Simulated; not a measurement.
The parent structure is BAs in the zinc blende structure (space group F-43m, No. 216).

```yaml
crystal:
  lattice:
    - [0.00000, 2.39196, 2.39196]
    - [2.39196, 0.00000, 2.39196]
    - [2.39196, 2.39196, 0.00000]
  atoms:
    - { symbol: As, position: [0.25000, 0.25000, 0.25000] }
    - { symbol: B, position: [0.00000, 0.00000, 0.00000] }
```

Cartesian axes are those of the cell as printed.

Computed with r2SCAN (PAW; 500 eV plane waves; scalar-relativistic without spin-orbit coupling).

For the base:

```
Property                                    Result
-----------------------------  -------------------
Shortest interatomic distance             207.1 pm
Valence-band top at Γ          0.00, 0.00, 0.00 eV
Band gap                                   1.38 eV
```

Now apply this change: biaxial strain −2.40 %, plane normal [001], relaxed out of plane (Cartesian); in-plane vectors clamped, the third vector and the atoms free.

Problem. How does this affect the shortest interatomic distance, valence-band top at Γ, band gap and energy relative to the base?

Solution. The shortest interatomic distance drops by 2.5 pm, from 207.1 pm to 204.6 pm; the valence-band top at Γ (three highest levels, from the VBM) goes from 0.00, 0.00, 0.00 eV to 0.00, 0.00, -0.39 eV; the band gap falls by 0.33 eV (1.38 eV → 1.05 eV); the energy grows by 17 meV/atom.

Whether these cells are dynamically stable was not tested.
